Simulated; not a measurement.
# PBE against r2SCAN: Rb, Rb → Ba

The parent structure is Rb in the bcc (W type) structure (space group Im-3m, No. 229; a = 5.671 Å).

(Cell as relaxed with PBE.)

Levels (PAW): PBE (420 eV, without spin-orbit coupling); r2SCAN (500 eV, spin-orbit coupling left out).

Each level relaxes its own structure.

| base | PBE | r2SCAN |
|---|---|---|
| volume per atom | 91.19 Å³ | 94.98 Å³ |
| lattice parameter a | 10.717 bohr | 10.863 bohr |
| band gap | zero | zero |

One thing is altered: Ba takes the place of Rb on all its sites, then cell and atoms are relaxed.

```
quantity                    PBE      r2SCAN
-------------------  ----------  ----------
lattice parameter a  9.489 bohr  9.579 bohr
band gap                   zero        zero
```

PBE's lattice parameter a lies 0.090 bohr below r2SCAN's (0.9 %); the two agree on the band gap. Neither level is exact; r2SCAN is the comparison here, not a measurement.

Whether these cells are dynamically stable was not tested. The final runs are not spin-polarised.
